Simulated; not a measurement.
# By hand: energy of one form of Ca over another

Consider the energy of one form of Ca over another. The value is E(A) − E(B), in meV per atom.

A: Ca (bcc, Im-3m), 1 atom in the cell. Conventional cell: a = b = c = 4.381 Å, α = β = γ = 90.00°.

B: Ca (fcc, Fm-3m), 1 atom in the cell. Conventional cell: a = 5.5264 Å, b = 5.5264 Å, c = 5.5264 Å, α = 90.00°, β = 90.00°, γ = 90.00°.

Method: PAW, neutral cells at 0 K with nuclei at rest, on structures from PBE. The program runs with its default PAW set. Other levels take these structures. The lattices are those relaxed with PBE, so at other levels the solids can be strained. A dispersion term (D3(BJ), or D4 for r2SCAN) was computed beside these levels and is taken off wherever the name lacks it.

Total energies of the cells in eV, at zero smearing width. They compare only within one column; the weights balance every element.

| cell | atoms | weight | r2SCAN |
|---|---|---|---|
| A: Ca (bcc) | 1 | +1 | -1821.65694 |
| B: Ca (fcc) | 1 | −1 | -1821.67356 |

r2SCAN: (-1821.65694) − (-1821.67356) = 0.017 eV; dividing by the one atom gives 17 meV/atom.

What follows from the r2SCAN value: Against the thermal energy at 300 K, k_BT = 25.9 meV, the difference of 16.6 meV per atom is 0.64 k_BT. To turn the order at 1000 K, where k_BT = 86.2 meV, the higher one would need 0.19 k_B per atom more entropy.
